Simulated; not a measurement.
Base system: SnO in the litharge type structure (space group P4/nmm, No. 129; a = 3.836 Å, c = 4.757 Å; layered, stacked along the Cartesian z axis). Axes: x, y, z lie along a, b, c of the conventional cell.

Method: PBE-D3(BJ)/PAW, no spin-orbit coupling, earlier PAW set.

Strains are applied to the cell and any free atomic positions relax; under biaxial strain the out-of-plane vector relaxes too.

One change was made to it. Results:

| quantity | base | after |
|---|---|---|
| pressure (mean of the normal stresses, compression positive) | 0.0 GPa | -1.6 GPa |
| band gap | zero | 0.27 eV |

Question: Which change produced these results?
A) isotropic strain −4.55 %
B) isotropic strain +1.18 %
C) biaxial strain +1.35 %, plane normal [001], relaxed out of plane
D) uniaxial strain ε_yy = −0.77 %

Answer: B, isotropic strain +1.18 %. For comparison, the band gap in the other runs: uniaxial strain ε_yy = −0.77 % gives zero; biaxial strain +1.35 %, plane normal [001], relaxed out of plane gives 0.20 eV; isotropic strain −4.55 % gives zero.

Whether these cells are dynamically stable was not tested. All final runs are without spin polarisation. A zero or small gap of SnO can be the functional's error rather than a property of the material.
